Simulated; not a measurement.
The starting structures come from a database of crystals and need not be the phases stable at ambient conditions.

 Where the default PAW files enter, the runs use the earlier of the program's two default sets.

**Evanescent states of Al$_{2}$CdS$_{4}$ (Fd-3m, spinel, not sure to be the ambient phase, 14 atoms a cell, 19.4 Å³ an atom) along the normal of (001)**

Level of theory: r2SCAN (plane waves, PAW).

The gap is the functional's own, uncorrected, and κ follows it; spin-orbit coupling is left out. Mid-gap values are interpolated between the computed energies.

Energies count from the valence-band top; κ is the least over a 4×4 mesh across the current.

```json
[
 {"E (eV)": "0.07", "κ (1/Å)": "0.066", "where": "Γ"},
 {"E (eV)": "0.23", "κ (1/Å)": "0.110", "where": "Γ"},
 {"E (eV)": "0.38", "κ (1/Å)": "0.137", "where": "Γ"},
 {"E (eV)": "0.53", "κ (1/Å)": "0.158", "where": "Γ"},
 {"E (eV)": "0.68", "κ (1/Å)": "0.173", "where": "Γ"},
 {"E (eV)": "0.82", "κ (1/Å)": "(withheld)", "where": "Γ"},
 {"E (eV)": "0.97", "κ (1/Å)": "(withheld)", "where": "Γ"},
 {"E (eV)": "1.12", "κ (1/Å)": "(withheld)", "where": "Γ"},
 {"E (eV)": "1.27", "κ (1/Å)": "(withheld)", "where": "Γ"},
 {"E (eV)": "1.43", "κ (1/Å)": "(withheld)", "where": "Γ"},
 {"E (eV)": "1.57", "κ (1/Å)": "(withheld)", "where": "Γ"},
 {"E (eV)": "1.73", "κ (1/Å)": "(withheld)", "where": "Γ"},
 {"E (eV)": "1.88", "κ (1/Å)": "(withheld)", "where": "Γ"},
 {"E (eV)": "2.02", "κ (1/Å)": "(withheld)", "where": "Γ"},
 {"E (eV)": "2.17", "κ (1/Å)": "(withheld)", "where": "Γ"},
 {"E (eV)": "2.33", "κ (1/Å)": "0.186", "where": "Γ"},
 {"E (eV)": "2.48", "κ (1/Å)": "0.175", "where": "Γ"},
 {"E (eV)": "2.62", "κ (1/Å)": "0.160", "where": "Γ"},
 {"E (eV)": "2.77", "κ (1/Å)": "0.140", "where": "Γ"},
 {"E (eV)": "2.92", "κ (1/Å)": "0.099", "where": "Γ"}
]
```

Q: Fill in the missing entries.

A: 
- 0.82, κ (1/Å): 0.185
- 0.97, κ (1/Å): 0.194
- 1.12, κ (1/Å): 0.201
- 1.27, κ (1/Å): 0.206
- 1.43, κ (1/Å): 0.208
- 1.57, κ (1/Å): 0.209
- 1.73, κ (1/Å): 0.209
- 1.88, κ (1/Å): 0.206
- 2.02, κ (1/Å): 0.202
- 2.17, κ (1/Å): 0.195
